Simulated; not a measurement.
An unnamed-code run: Ti2O3 with a change (Ti → Ca); PBEsol (unnamed code; PAW; 420 eV plane waves; without spin-orbit coupling).

Input:

Unnamed-code input:
```yaml
crystal:
  lattice:
    - [6.0894147198, 0, 0]
    - [0, 3.2888856385, 0]
    - [-0.2562583226, 0, 6.6086225954]
  atoms:
    - { symbol: Ca, position: [0.7507138278, 0.75, 0.6338261125] }
    - { symbol: Ca, position: [0.2492861722, 0.25, 0.3661738875] }
    - { symbol: Ca, position: [0.8007046088, 0.75, 0.1203659736] }
    - { symbol: Ca, position: [0.1992953912, 0.25, 0.8796340264] }
    - { symbol: O, position: [0.814705801, 0.25, 0.8727462777] }
    - { symbol: O, position: [0.185294199, 0.75, 0.1272537223] }
    - { symbol: O, position: [0.8490874478, 0.25, 0.3938079444] }
    - { symbol: O, position: [0.1509125522, 0.75, 0.6061920556] }
    - { symbol: O, position: [0.3809789354, 0.75, 0.6843004866] }
    - { symbol: O, position: [0.6190210646, 0.25, 0.3156995134] }
basis: { ecutwfc: 420, ecutrho_ratio: 4, xc_grid: 2, fft_grid_basis: typed }
kpoints: { mp_grid: { grid: [6, 10, 5] } }
hamiltonian:
  xc: pbesol
  dispersion: none
  pseudopotentials: { kind: paw }
scf: { occupations: { method: fermi_dirac, width: 0.05 }, convergence: { dr2_threshold: 0.000000001 } }
output: { forces: true, stress: true }
checkpoint: { write: state.ck, write_every: 1000 }
```

Output:

```
WARN dft: RAYON_NUM_THREADS=4 ignored (pool sized by the plan → 4); use --threads N
Pseudopotentials: kind: paw
Pseudopotential: Ca, paw, valence charge 10
Pseudopotential: O, paw, valence charge 6
Functional definition: PBEsol
Crystal: 10 atoms, lattice volume = 132.353 Å³
Basis set: ecut = 420 eV, 2595 PW (Γ), exchange–correlation on 90×48×90 points (8 copies of the dense FFT grid, shifted against one another)
Bands: 48, of which v1, the nominal top of the filled ones, is band 38 counted from 1 (37 counted from 0)
Symmetry: 4 space group operations
Space group: P21/m (ITA 11), of the structure as read, at distance tolerance 5.1e-5 Å
k-points: 96 of 300
PAW frozen core: Ca, regenerated for the run's functional, and the local potential with it
PAW frozen core: O, regenerated for the run's functional, and the local potential with it
Initial density: superposition of atomic densities (neutral atoms: chi_scale 0, normalization atom), corrected by the library's trained network
Initial wavefunctions: pseudopotential atomic-orbital guess
Eigensolver: davidson
Functional: x = pbesol(κ = 0.804, μ = 0.12345679012345678), c = pbesol(β = 0.046)
SCF iter   1: F=—  HF=-10548.527528 eV  |F-HF|=—  |Δ(HF+E_count)|=         —  Δρ=1.39e-2  dr2=2.06e-1  ethr=1.77e-3  ⟨swp⟩=9.4  Hψ=21575  notcnv=0  defer=109
all-band conjugate gradients solve this SCF's bands
preconditioner: auto → Resta (q_TF=auto, 2.487 Å⁻¹)
SCF iter   2: F=—  HF=-10548.471671 eV  |F-HF|=—  |Δ(HF+E_count)|=   5.59e-2  Δρ=3.31e-3  dr2=1.01e-2  ethr=2.71e-4  ⟨swp⟩=2.9  Hψ=8257  notcnv=0  defer=390
SCF iter   3: F=—  HF=-10548.470390 eV  |F-HF|=—  |Δ(HF+E_count)|=   1.28e-3  Δρ=1.52e-3  dr2=2.26e-3  ethr=1.33e-5  ⟨swp⟩=2.0  Hψ=6576  notcnv=0  defer=390
SCF iter   4: F=—  HF=-10548.470440 eV  |F-HF|=—  |Δ(HF+E_count)|=   5.09e-5  Δρ=8.08e-4  dr2=8.29e-4  ethr=2.97e-6  ⟨swp⟩=2.0  Hψ=6094  notcnv=0  defer=390
SCF iter   5: F=—  HF=-10548.470408 eV  |F-HF|=—  |Δ(HF+E_count)|=   3.20e-5  Δρ=2.10e-4  dr2=6.21e-5  ethr=1.09e-6  ⟨swp⟩=2.0  Hψ=5749  notcnv=0  defer=390
SCF iter   6: F=—  HF=-10548.470517 eV  |F-HF|=—  |Δ(HF+E_count)|=   1.08e-4  Δρ=5.97e-5  dr2=5.49e-6  ethr=8.17e-8  ⟨swp⟩=2.0  Hψ=5754  notcnv=0  defer=390
SCF iter   7: F=—  HF=-10548.470518 eV  |F-HF|=—  |Δ(HF+E_count)|=   1.18e-6  Δρ=4.66e-5  dr2=2.60e-6  ethr=7.22e-9  ⟨swp⟩=2.0  Hψ=6283  notcnv=0  defer=390
SCF iter   8: F=—  HF=-10548.470518 eV  |F-HF|=—  |Δ(HF+E_count)|=   1.24e-7  Δρ=6.70e-6  dr2=6.74e-8  ethr=3.43e-9  ⟨swp⟩=2.0  Hψ=5928  notcnv=0  defer=390
SCF iter   9: F=—  HF=-10548.470518 eV  |F-HF|=—  |Δ(HF+E_count)|=   6.24e-8  Δρ=1.58e-6  dr2=4.65e-9  ethr=8.87e-11  ⟨swp⟩=2.1  Hψ=6471  notcnv=0  defer=390
SCF iter  10: F=-10548.470518 eV  HF=-10548.470518 eV  |F-HF|=1.13e-10  |Δ(HF+E_count)|=   5.01e-9  Δρ=3.58e-7  dr2=2.31e-10  ethr=1.32e-12  ⟨swp⟩=4.0  Hψ=15354  notcnv=0
SCF 1 converged in 10 iterations: F = -10548.470518 eV  dr2 = 2.31e-10
SCF converged after 10 iterations
Free energy (F): -10548.470518 eV
Harris-Foulkes:  -10548.470518 eV  (|F-HF|=1.13e-10)
Internal energy: -10548.470518 eV  (E = F + TS)
E sigma→0 (E₀):  -10548.470518 eV
Fermi energy:    8.774887 eV
--- Per-component energies (eV) ---
  E_band       = -490.412410
  E_kinetic    = 2167.184508
  E_local      = -4693.828536  (includes V_loc(G=0)·N_el)
  E_nonlocal   = 549.047957
  E_hartree    = 1603.766557
  E_xc         = -985.880421
  E_vxc        = -1249.523141  (∫ρ·V_xc dr)
  E_paw        = -4259.111434  (= ΣΔE_a)
  E_vpaw       = -470.841105  (= ΣTr[D̂ρ^β])
  E_aug_tail   = 0.014488  (compensation charges beyond the density's cutoff)
  E_ewald      = -4930.350540
  E_core_change = 0.686905  (= ΣΔE_core)
  E_smearing   = -0.000000  (= −TS)
  E_closure    = 0.000000  (closes the sum)
  Σ components = -10548.470518   (vs F -10548.470518, Δ=0.00e0)
  [band-id]    e_kinetic+e_local+e_nonlocal+2·e_hartree+e_vxc+e_vpaw+e_augmentation_tail = -490.412717   (vs E_band -490.412410, Δ=-3.07e-4)
--- Forces (eV/Å), atoms counted from 1 ---
  atom   1  Ca     0.00008257     0.00000000    -0.00014534
  atom   2  Ca    -0.00008257     0.00000000     0.00014534
  atom   3  Ca     0.00013353     0.00000000     0.00008191
  atom   4  Ca    -0.00013353     0.00000000    -0.00008191
  atom   5  O      0.00008651     0.00000000    -0.00008986
  atom   6  O     -0.00008651     0.00000000     0.00008986
  atom   7  O      0.00013438     0.00000000     0.00000444
  atom   8  O     -0.00013438     0.00000000    -0.00000444
  atom   9  O      0.00003641     0.00000000     0.00007349
  atom  10  O     -0.00003641     0.00000000    -0.00007349
  max |Σ_I F_I| component: 0.00e0 eV/Å
--- Stress (GPa, compression-positive) ---
        0.003410       0.000000      -0.004104
        0.000000      -0.002465       0.000000
       -0.004104       0.000000      -0.003967
  P = ⅓ Tr σ = -0.0010 GPa (-0.010 kbar)
  The stress holds the Pulay correction. Without it, at fixed plane waves, as pw.x and ABINIT print it: P = -0.5935 GPa
  The stress includes an estimate of the error left by incomplete SCF convergence (largest component 0.0000 GPa).
--- Band table ---
  band table: none
```

No phonon test of stability was made. The cell was made from a monoclinic P21/m cell of Ti2O3 (not the corundum phase) by this change: Ti → Ca; the result is a hypothetical phase, not in the database extracts checked. Ca2O3 changed shape or symmetry markedly on relaxing and may have left the parent's structure type.
